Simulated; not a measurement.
Functionals compared on the (10-11) surface of MoP in its 1x1 cell (cut with top plane Mo, bottom plane P), outermost plane spacing 0.35 Å in the ideal cut, in the program (plane waves, PAW). The structure was relaxed with PBE; the other rows are single points on it, each with its references at the same level. Cutoff 420 eV. The surface energy is the mean of two unlike faces.

Set-up: 12 atoms, Mo6P6, 10.9 Å thick at the start; mesh 12x9x1; 0.1 eV smearing; dipole correction on; all atoms relaxed; held to the part of the start's symmetry that mesh and held atoms allow; no spin, no spin-orbit, no U. These notes are the PBE run's.

```
functional  surface energy (J/m²)  work function of the top face (eV)           rough cost of the single point
----------  ---------------------  ----------------------------------  ---------------------------------------
PBE                          1.94                                4.39                                        –
LDA                          2.41                                4.71  about 2.7 core-minutes (a rough figure)
PBEsol                       2.28                                4.49            very roughly 2.8 core-minutes
RPBE                            …                                   …  about 2.7 core-minutes (a rough figure)
```

Fill in the missing entries.


- RPBE, surface energy (J/m²): 1.73
- RPBE, work function of the top face (eV): 4.24

The program is a quantum-chemistry and plane-wave code.
